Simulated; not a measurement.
The parent structure is Pb in the fcc (Cu type) structure (space group Fm-3m, No. 225).

```yaml
crystal:
  lattice:
    - [0.00000, 2.51706, 2.51706]
    - [2.51706, 0.00000, 2.51706]
    - [2.51706, 2.51706, 0.00000]
  atoms:
    - { symbol: Pb, position: [0.00000, 0.00000, 0.00000] }
```

Cartesian axes are those of the cell as printed.

All numbers come from PBE (plane waves to 420 eV, PAW, without spin-orbit coupling), earlier PAW set.

Before the change:

| Quantity | Result |
|---|---|
| Band gap | zero |
| Shortest interatomic distance | 3.560 Å |

Now apply this change: a free-standing slab of 2 layers (2 atoms, 1 a layer) is cut normal to [111], with 15 Å of vacuum and the in-plane cell held at bulk.

Estimate the effect on the band gap, shortest interatomic distance and excess energy per area of both faces.

The band gap remains zero; the shortest interatomic distance falls by 0.221 Å to 3.339 Å; the excess energy per area of both faces (slab less bulk energy over the cell's area: twice a surface energy) amounts to 0.41 J/m².

Slab and bulk use different k-meshes, which limits the precision of the excess energy. Stability against distortions was not tested.

The program is a code for electronic structure.
